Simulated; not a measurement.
Terminations of the (100) face of zinc-blende GaP against the chemical potential of P. Δμ(P) runs from -0.86 eV (Ga-rich) to 0 (P-rich), a span set by the bulk's formation energy; reservoirs: alpha gallium, black phosphorus. Values are surface energies in J/m², without vibrational terms. Labels give the top and bottom planes; other terminations than these are not in the comparison. Both slabs are relaxed in 1×1 cells, so the surface atoms cannot pair into dimers; the real face reconstructs in larger cells, which lowers its energy.

The numbers are results of PBE (plane waves to 420 eV, PAW), not measurements.

Terminations: P / P (excess 1 P); Ga / Ga (excess 1 Ga).

Problem. Which termination is lowest at each limit, and at what surface energy?

Solution. Ga-rich: Ga / Ga (excess 1 Ga), 1.52 J/m²; P-rich: P / P (excess 1 P), 1.96 J/m², with Ga / Ga so close above it that the two are practically level there.
